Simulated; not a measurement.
Antifluorite Na2Te was calculated with r²SCAN-D4 (PAW).

Numerical settings: plane-wave cutoff 560 eV, 8×8×8 k mesh, Fermi–Dirac smearing 0.01 eV, scalar-relativistic PAW data made under PBE.

Cell (relaxed at this level):

```
CELL_PARAMETERS angstrom
      0.00000     3.62824     3.62824
      3.62824     0.00000     3.62824
      3.62824     3.62824     0.00000
ATOMIC_POSITIONS crystal
  Na 0.25000 0.25000 0.25000
  Na 0.75000 0.75000 0.75000
  Te 0.00000 0.00000 0.00000
```

Problem. What does this level give for the bulk modulus B0, band gap and pressure derivative B′ of the bulk modulus?

Solution. 
* **bulk modulus B0**: 21.1 GPa
* **band gap**: 2.69 eV
* **pressure derivative B′ of the bulk modulus**: 4.3

Spin–orbit coupling is not included; with these elements it can move the gap by several tenths of an eV or more.

Computed values are for the static lattice.
